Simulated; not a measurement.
**PbZrO$_{3}$ in the cubic perovskite structure (space group Pm-3m, No. 221; a cell from a computed database, its experimental status unchecked)**

```
PbZrO3
1.0
    4.14117     0.00000     0.00000
    0.00000     4.14117     0.00000
    0.00000     0.00000     4.14117
Zr Pb O
1 1 3
Cartesian
  0.00000   0.00000   0.00000
  2.07059   2.07059   2.07059
  2.07059   0.00000   0.00000
  0.00000   2.07059   0.00000
  0.00000   0.00000   2.07059
```

Computed with PBEsol (PAW, no SOC), earlier PAW set. Settings: 8×8×8 k-points, 0.05 eV Fermi–Dirac smearing.

The volume per atom is 14.20 Å³ and the density is 8.10 g/cm³. The band gap comes out as 2.34 eV, indirect, M → X and the electron mass comes out as 0.19 mₑ along k, 0.33 mₑ across. The lowest conduction-band minima above the VBM comes out as X along ⟨100⟩ 2.34 eV; a point along ⟨111⟩, about 0.7 Å⁻¹ from Γ 3.10 eV; Γ 3.70 eV; a point along ⟨110⟩, about 0.6 Å⁻¹ from Γ 3.77 eV and the total energy comes out as -3514.614 eV/atom (σ→0; compares only within this code and set-up).

Spin-orbit coupling, missing from the scalar runs, can matter with Pb. Masses are band curvatures over ±0.01 Å⁻¹ around the edge. Along k means along the line from Γ to the band edge. Stability against distortions was not tested. Many cubic perovskites are stable only at high temperature; tilts and polar distortions were not tested.
